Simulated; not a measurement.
**C (R-3m, No. 166, 4 atoms in the cell; start COD 1000065; another form than the element's usual one)**

Method: PBEsol (PAW).

Settings: plane-wave cutoff 520 eV, 16×16×16 k mesh, Fermi–Dirac smearing 0.01 eV, scalar-relativistic PAW data made under PBE.

Cell (relaxed at this level):

```cif
data_C4
_chemical_formula_sum 'C4'
_space_group_name_H-M_alt 'P 1'
_space_group_IT_number 1
_cell_length_a 11.32388
_cell_length_b 11.32388
_cell_length_c 11.32388
_cell_angle_alpha 12.464
_cell_angle_beta 12.464
_cell_angle_gamma 12.464
loop_
_space_group_symop_operation_xyz
  'x, y, z'
loop_
_atom_site_label
_atom_site_type_symbol
_atom_site_fract_x
_atom_site_fract_y
_atom_site_fract_z
_atom_site_occupancy
C1 C 0.05429 0.05429 0.05429 1
C2 C 0.94571 0.94571 0.94571 1
C3 C 0.27904 0.27904 0.27904 1
C4 C 0.72096 0.72096 0.72096 1
```

band gap: none

Static lattice: no zero-point or thermal effects.

The result took roughly 30 core-seconds.

The program is a quantum-chemistry and plane-wave code.
